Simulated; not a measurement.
## TlBiS2, response to strain

Base system: TlBiS2 (space group R-3m, No. 166; a = 4.157 Å, c = 22.334 Å (hexagonal axes)). Axes: x lies along a and z along c of the hexagonal cell.

Strains are applied to the cell and any free atomic positions relax.

The values are results of Kohn–Sham DFT with the PBE functional, run with PAW and 420 eV plane waves, no spin-orbit coupling, not measurements.

Notes on the quantities. pressure: mean of the normal stresses, compression positive.

| case | largest internal atomic displacement | pressure | band gap | shortest interatomic distance | hole mass |
|---|---|---|---|---|---|
| base | – | 0.00 GPa | 0.50 eV | 2.866 Å | 0.25 mₑ along c, 0.23 mₑ across (at Γ) |
| uniaxial strain ε_zz = +0.60 % | – | -0.22 GPa | 0.54 eV | 2.869 Å | 0.27 mₑ along z, 0.24 mₑ across (at Γ) |
| uniaxial strain ε_zz = +1.20 % | 0.011 Å | -0.43 GPa | 0.58 eV | 2.871 Å | 0.29 mₑ along z, 0.25 mₑ across (at Γ) |
| uniaxial strain ε_zz = +1.80 % | 0.017 Å | -0.64 GPa | 0.62 eV | 2.873 Å | 0.30 mₑ along z, 0.27 mₑ across (at Γ) |
| uniaxial strain ε_zz = +2.40 % | 0.022 Å | -0.84 GPa | 0.66 eV | 2.875 Å | 0.31 mₑ along z, 0.28 mₑ across (at Γ) |
| uniaxial strain ε_zz = +3.00 % | 0.028 Å | -1.03 GPa | 0.69 eV | 2.877 Å | 0.33 mₑ along z, 0.30 mₑ across (at Γ) |

With Bi and Tl present, leaving out spin-orbit coupling can change the band edges. Masses are band curvatures over ±0.01 Å⁻¹ around the edge. Stability against distortions was not tested.
